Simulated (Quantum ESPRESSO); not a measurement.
**Sensitivity of a calculation on the (100) slab of GeS (cut from a parent of space group no. 62; 8 atoms in the cell) to its settings**

```
CELL_PARAMETERS angstrom
      3.60314     0.00000     0.00000
      0.00000     4.52313     0.00000
      0.00000     0.00000    18.72870
ATOMIC_POSITIONS crystal
  Ge 0.26507 0.36581 0.57520
  Ge 0.75257 0.63398 0.71273
  Ge 0.74650 0.87854 0.43423
  Ge 0.23903 0.13089 0.28190
  S  0.24548 0.50177 0.44225
  S  0.75448 0.48924 0.26503
  S  0.75568 0.01602 0.55386
  S  0.24119 0.98374 0.73479
```

Base run A: PBE, PSlibrary ultrasoft (PBE) pseudopotentials in Quantum ESPRESSO, self-consistent single point.

Its settings: ecutwfc = 45 Ry; ecutrho = 270 Ry; occupations = smearing; smearing = fd; degauss = 0.0073499 Ry; mixing_mode = local-TF; potentials = {Ge: Ge.pbe-n-rrkjus_psl.1.0.0.UPF, S: S.pbe-n-rrkjus_psl.1.0.0.UPF}; K_POINTS = automatic 4 3 1 0 0 0; conv_thr = 1e-10 Ry; mixing_beta = 0.3.

The starting cell comes from a database of computed structures (which also holds hypothetical and non-ambient phases and stackings), without a prior relaxation at this level. The slab is cut from that crystal through its puckered layers, not between them, and its faces are unrelaxed. Its atoms were displaced at random. Spin polarisation is off, though cut faces can carry moments; a gap of a slab can lie between surface states. In the base run, forces exceed 1 eV/Å.

ΔF is the free energy per atom less that of run A. A dash stands where there is no value to compare (another energy zero or no entropy term, no result, no spin, no clean gap, or a mesh too coarse for one). Total energies depend on the potentials, the functional and any Hubbard or dispersion term, so they are compared only between runs that share all of them.

```csv
run,change,ΔF (meV/atom),largest force (eV/Å),gap on the mesh (eV),valence electrons
A,base,0.00,1.372,0.662,40
B,"pseudopotentials: {Ge: Ge.pbe-n-rrkjus_psl.1.0.0.UPF, S: S.pbe-n-rrkjus_psl.1.0.0.UPF} → {Ge: Ge.rel-pbe-n-rrkjus_psl.1.0.0.UPF, S: S.rel-pbe-n-rrkjus_psl.1.0.0.UPF}; noncolin: default → true; lspinorb: default → true [PBE, spin-orbit coupling]",–,1.373,–,40
C,vacuum of 8 angstrom (first run: 10 Å); tstress: true → default; tefield: default → true; dipfield: default → true; edir: default → 3; emaxpos: default → 0.97; eopreg: default → 0.05; and 1 further keys,0.02,1.376,0.646,40
D,ecutrho: 270 Ry → 135 Ry,-0.20,1.372,0.662,40
E,vacuum of 18 angstrom (first run: 10 Å),0.03,1.374,0.654,40
F,lattice scaled in the plane by 1.03; ecutwfc: 45 Ry → 27 Ry; ecutrho: 270 Ry → 162 Ry,53.3,1.653,0.726,40
G,mixing_beta: 0.3 → 0.4,0.00,1.372,0.662,40
H,diagonalization: default → cg,0.00,1.372,0.662,40
I,"ecutwfc: 45 Ry → 50 Ry; ecutrho: 270 Ry → 300 Ry; pseudopotentials: {Ge: Ge.pbe-n-rrkjus_psl.1.0.0.UPF, S: S.pbe-n-rrkjus_psl.1.0.0.UPF} → {Ge: Ge.pbe-dn-rrkjus_psl.1.0.0.UPF, S: S.pbe-n-rrkjus_psl.1.0.0.UPF} [PBE, PSlibrary ultrasoft (PBE, semicore)]",–,1.314,0.664,80
```

Run B against A: The largest force hardly changes (1.372 to 1.373 eV/Å).

Run I against A: The largest force goes from 1.372 to 1.314 eV/Å and the gap on the mesh hardly changes (0.662 to 0.664 eV).

Run F against A: The free energy rises by 53.3 meV/atom, the largest force goes from 1.372 to 1.653 eV/Å and the gap on the mesh goes from 0.662 to 0.726 eV.
